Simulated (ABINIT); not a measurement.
**Worked example: self-consistent single point of GeO2 (P4_2/mnm, 6 atoms in the cell) in ABINIT**

Method of the run: PBE, norm-conserving pseudopotentials (PseudoDojo nc-sr-05 PBE standard) (plane waves; ABINIT).

The input file:

```
# GeO2, PseudoDojo nc-sr-05 PBE standard
pp_dirpath "./"
pseudos "Ge.upf, O.upf"
acell 3*1.0 Angstrom
rprim
         4.3894750000    0.0000000000    0.0000000000
         0.0000000000    4.3894750000    0.0000000000
         0.0000000000    0.0000000000    2.8615520000
natom 6
ntypat 2
znucl 32 8
typat 1 1 2 2 2 2
xred
         0.5000000000    0.5000000000    0.5000000000
         0.0000000000    0.0000000000    0.0000000000
         0.6942300000    0.6942300000    0.0000000000
         0.3057700000    0.3057700000    0.0000000000
         0.8057700000    0.1942300000    0.5000000000
         0.1942300000    0.8057700000    0.5000000000
ecut 42
occopt 3
tsmear 0.00183747
nband 34
kptopt 1
ngkpt 7 7 10
nshiftk 1
shiftk 0 0 0
nstep 60
tolvrs 1.0e-11
prtwf 0
prtden 0
enunit 2
```

Output, abridged:

```
 Symmetries : space group P4_2/m n m (#136); Bravais tP (primitive tetrag.)

 -outvars: echo values of preprocessed input variables --------
            acell      1.8897261329E+00  1.8897261329E+00  1.8897261329E+00 Bohr
             ecut      4.20000000E+01 Hartree
           enunit           2
              ixc     -101130
         kptrlatt        7    0    0      0    7    0      0    0   10
          kptrlen      5.40754960E+01
            natom           6
            nband          34
            ngfft          50      50      32
             nkpt          60
            nstep          60
             nsym          16
           ntypat           2
           occopt           3
            rprim      4.3894750000E+00  0.0000000000E+00  0.0000000000E+00
                       0.0000000000E+00  4.3894750000E+00  0.0000000000E+00
                       0.0000000000E+00  0.0000000000E+00  2.8615520000E+00
          spgroup         136
           tolvrs      1.00000000E-11
           tsmear      1.83747000E-03 Hartree
            typat      1  1  2  2  2  2
             xred      5.0000000000E-01  5.0000000000E-01  5.0000000000E-01
                       0.0000000000E+00  0.0000000000E+00  0.0000000000E+00
                       6.9423000000E-01  6.9423000000E-01  0.0000000000E+00
                       3.0577000000E-01  3.0577000000E-01  0.0000000000E+00
                       8.0577000000E-01  1.9423000000E-01  5.0000000000E-01
                       1.9423000000E-01  8.0577000000E-01  5.0000000000E-01
            znucl       32.00000    8.00000

== DATASET  1 ==================================================================

 Real(R)+Recip(G) space primitive vectors, cartesian coordinates (Bohr,Bohr^-1):
 R(1)=  8.2949056  0.0000000  0.0000000  G(1)=  0.1205559  0.0000000  0.0000000
 R(2)=  0.0000000  8.2949056  0.0000000  G(2)=  0.0000000  0.1205559  0.0000000
 R(3)=  0.0000000  0.0000000  5.4075496  G(3)=  0.0000000  0.0000000  0.1849266
 Unit cell volume ucvol=  3.7206893E+02 bohr^3
 Angles (23,13,12)=  9.00000000E+01  9.00000000E+01  9.00000000E+01 degrees

 getcut: wavevector=  0.0000  0.0000  0.0000  ngfft=  50  50  32
         ecut(hartree)=     42.000   => boxcut(ratio)=   2.02843

12 -101130 2 -1 1560                          pspcod,pspxc,lmax,lloc,mmax
     nproj     2     2     2

12 -101130 2 -1 936                           pspcod,pspxc,lmax,lloc,mmax
     nproj     2     2     1

   4.50343939E+03                                ecore*ucvol(ha*bohr**3)

_setup2: Arith. and geom. avg. npw (full set) are    4836.361    4836.348

--- !BeginCycle
solver: {iscf: 7, nstep: 60, nline: 4, wfoptalg: 0, }
tolerances: {tolvrs: 1.00E-11, }
...

     iter   Etot(hartree)      deltaE(h)  residm     vres2
 ETOT  1  -243.37654120649    -2.434E+02 5.671E-01 8.793E+02
 ETOT  2  -244.51887890104    -1.142E+00 3.995E-02 7.441E+02
 ETOT  3  -244.81529116141    -2.964E-01 3.577E-02 5.559E+00
 ETOT  4  -244.81682983210    -1.539E-03 7.980E-03 2.985E-01
 ETOT  5  -244.81691815918    -8.833E-05 1.105E-02 1.915E-02
 ETOT  6  -244.81692176241    -3.603E-06 7.385E-03 4.962E-04
 ETOT  7  -244.81692182491    -6.251E-08 3.016E-03 5.637E-06
 ETOT  8  -244.81692182555    -6.355E-10 1.977E-03 2.078E-07
 ETOT  9  -244.81692182561    -5.963E-11 1.125E-03 3.930E-09
 ETOT 10  -244.81692182561     1.222E-12 8.691E-04 3.409E-11
 ETOT 11  -244.81692182561    -1.279E-12 1.057E-03 5.784E-13

 At SCF step   11       vres2   =  5.78E-13 < tolvrs=  1.00E-11 =>converged.

 Cartesian components of stress tensor (hartree/bohr^3)
  sigma(1 1)= -4.36236349E-04  sigma(3 2)=  0.00000000E+00
  sigma(2 2)= -4.36236349E-04  sigma(3 1)=  0.00000000E+00
  sigma(3 3)= -5.30796481E-04  sigma(2 1)=  0.00000000E+00

 ----iterations are completed or convergence reached----

 reduced coordinates (array xred) for    6 atoms
       0.500000000000      0.500000000000      0.500000000000
       0.000000000000      0.000000000000      0.000000000000
       0.694230000000      0.694230000000      0.000000000000
       0.305770000000      0.305770000000      0.000000000000
       0.805770000000      0.194230000000      0.500000000000
       0.194230000000      0.805770000000      0.500000000000
 cartesian forces (eV/Angstrom) at end:
    1      0.00000000000000    -0.00000000000000    -0.00000000000000
    2      0.00000000000000    -0.00000000000000    -0.00000000000000
    3      0.07233098918744     0.07233098918744    -0.00000000000000
    4     -0.07233098918744    -0.07233098918744    -0.00000000000000
    5     -0.07233098918744     0.07233098918744    -0.00000000000000
    6      0.07233098918744    -0.07233098918744    -0.00000000000000
 frms,max,avg= 4.8220659E-02 7.2330989E-02   0.000E+00  0.000E+00  0.000E+00 e/A
 length scales=  1.889726132886  1.889726132886  1.889726132886 bohr
              =  1.000000000000  1.000000000000  1.000000000000 angstroms
 Fermi (or HOMO) energy (hartree) =   0.22235   Average Vxc (hartree)=  -0.45461
 Eigenvalues (hartree) for nkpt=  60  k points:
 kpt#   1, nband= 34, wtk=  0.00204, kpt=  0.0000  0.0000  0.0000 (reduced coord)
  -0.72305   -0.71450   -0.70910   -0.70886   -0.70886   -0.70577   -0.70556   -0.70467
  -0.70467   -0.70404   -0.59215   -0.47940   -0.47940   -0.44685   -0.19420   -0.01782
  -0.01782    0.00321    0.01522    0.06188    0.09572    0.11013    0.11013    0.15517
   0.15517    0.18559    0.25808    0.40479    0.44795    0.44795    0.56717    0.58390
   0.65526    0.65526
      occupation numbers for kpt#   1
   2.00000    2.00000    2.00000    2.00000    2.00000    2.00000    2.00000    2.00000
   2.00000    2.00000    2.00000    2.00000    2.00000    2.00000    2.00000    2.00000
   2.00000    2.00000    2.00000    2.00000    2.00000    2.00000    2.00000    2.00000
   2.00000    2.00000    0.00000    0.00000    0.00000    0.00000    0.00000    0.00000
   0.00000    0.00000
 prteigrs : prtvol=0 or 1, do not print more k-points.

 Fermi (or HOMO) energy (eV) =   6.05053   Average Vxc (eV)= -12.37058
 Eigenvalues (   eV  ) for nkpt=  60  k points:
 kpt#   1, nband= 34, wtk=  0.00204, kpt=  0.0000  0.0000  0.0000 (reduced coord)
 -19.67518  -19.44266  -19.29547  -19.28916  -19.28916  -19.20497  -19.19935  -19.17511
 -19.17511  -19.15789  -16.11325  -13.04509  -13.04509  -12.15945   -5.28453   -0.48481
  -0.48481    0.08738    0.41410    1.68387    2.60455    2.99678    2.99678    4.22227
   4.22227    5.05027    7.02283   11.01491   12.18947   12.18947   15.43341   15.88865
  17.83047   17.83047
 prteigrs : prtvol=0 or 1, do not print more k-points.

--- !EnergyTerms
comment             : Components of total free energy in Hartree
kinetic             :  1.80988926138997E+02
hartree             :  6.00134709761210E+01
xc                  : -6.07556341508103E+01
Ewald energy        : -1.67180160050685E+02
psp_core            :  1.21037769910781E+01
local_psp           : -1.63656010231462E+02
non_local_psp       : -1.06331291498846E+02
internal            : -2.44816921825609E+02
'-kT*entropy'       : -1.12228699396807E-12
total_energy        : -2.44816921825610E+02
total_energy_eV     : -6.66180723522028E+03
band_energy         : -1.72788863336029E+01
...

-Cartesian components of stress tensor (GPa)         [Pressure=  1.3762E+01 GPa]
- sigma(1 1)= -1.28345143E+01  sigma(3 2)=  0.00000000E+00
- sigma(2 2)= -1.28345143E+01  sigma(3 1)=  0.00000000E+00
- sigma(3 3)= -1.56165690E+01  sigma(2 1)=  0.00000000E+00

 Calculation completed.
```

The run converged in 11 iterations.

The starting cell comes from a database of computed structures (which also holds hypothetical and non-ambient phases and stackings), without a prior relaxation at this level. Its lattice was rescaled by a random factor within 2.5 % of one. With a pressure of about 14 GPa the cell is away from its equilibrium volume at this level.

Cost on one core of a shared machine: roughly 4 min.
